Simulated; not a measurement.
Phonon-limited resistivity of PtBi₂ (Pa-3) against temperature in μΩ·cm, the program with PBEsol, DFPT electron-phonon coupling, linearised Boltzmann equation, harmonic crystal at a fixed cell.

```csv
T,ρ
50 K,2.2
77 K,4.4
100 K,6.2
150 K,…
200 K,…
250 K,17.0
273 K,18.6
300 K,21
350 K,24
400 K,27
```

### Question
Some entries are withheld; supply them.

### Answer

- 150 K, ρ: 9.9
- 200 K, ρ: 13.5

A metal at this level (no band gap). Only scattering by harmonic phonons is included (no impurities, grain boundaries, electron-electron scattering or thermal expansion). Spin-orbit coupling is left out, which matters with elements this heavy. Halving the electron mesh (12x12x12) moves the resistivity by up to 5 %. Smearing 0.20 eV; phonons on a 2x2x2 q mesh, which this run doesn't test and which matters most at low temperature.

Formula and space group known from diffraction (Crystallography Open Database), not checked to be the room-temperature form: PtBi2 (Pa-3).
